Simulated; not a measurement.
The reference is HgTe in the zinc blende structure (space group F-43m, No. 216; a = 6.6507 Å). Axes: x, y, z lie along the cube axes.

Calculations: PBE (PAW, scalar-relativistic without spin-orbit coupling).

Before the change:

```
Item                             Result
-----------------------------  --------
Shortest interatomic distance  288.0 pm
Pressure                        0.0 GPa
```

One thing is altered: a pure shear with ε_xy = ε_yx = 0.0057; the atoms relax in the strained cell.

What happens to the shortest interatomic distance?

The shortest interatomic distance decreases by 0.3 pm to 287.7 pm.

How does this affect the valley order?

The valley order (the lowest conduction-band minima on the path, energy above the VBM, named in the base's zone) comes out as Γ 0.01 eV; L along [1-11] 0.66 eV; L along [11-1] 0.74 eV.

How does this affect the pressure?

The pressure (mean of the normal stresses, compression positive) stays 0.0 GPa.

Spin-orbit coupling, missing from the scalar runs, can matter with Hg and Te. No phonon test of stability was made. All final runs are without spin polarisation.
